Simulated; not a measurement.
**How far PBE and r2SCAN part for Cs2AgBiBr6, pressure −1 GPa**

Base system: Cs₂AgBiBr₆ (space group Fm-3m, No. 225; a = 11.4770 Å).

(Cell as relaxed with PBE.)

Levels (PAW): PBE (420 eV, without spin-orbit coupling); r2SCAN (500 eV, no SOC).

Each level relaxes its own structure.

```json
[
 {"base": "volume per atom", "PBE": "37.79 Å³", "r2SCAN": "36.49 Å³"},
 {"base": "lattice parameter a", "PBE": "1147.7 pm", "r2SCAN": "1134.3 pm"},
 {"base": "band gap", "PBE": "1.32 eV", "r2SCAN": "1.67 eV"}
]
```

Now apply this change: hydrostatic tension (pressure −1 GPa).

| quantity | PBE | r2SCAN |
|---|---|---|
| lattice parameter a | 1170.5 pm | ___ |
| electron mass | 0.34 mₑ along k, 0.27 mₑ across (at L) | ___ |
| hole mass | 0.23 mₑ along k, 0.93 mₑ across (at X) | ___ |

Task: Predict the r2SCAN column.

Result: 
- lattice parameter a, r2SCAN: 1152.1 pm
- electron mass, r2SCAN: 0.36 mₑ along k, 0.27 mₑ across (at L)
- hole mass, r2SCAN: 0.22 mₑ along k, 0.84 mₑ across (at X)

PBE's lattice parameter a lies 18.4 pm above r2SCAN's (1.6 %). Neither level is exact; r2SCAN is the comparison here, not a measurement.

With Bi present, leaving out spin-orbit coupling can change the band edges. Load acts through the strain it causes; cell and atoms are relaxed under it. Effective masses come from finite differences of ±0.01 Å⁻¹. Along k means along the line from Γ to the band edge. Stability against distortions was not tested.
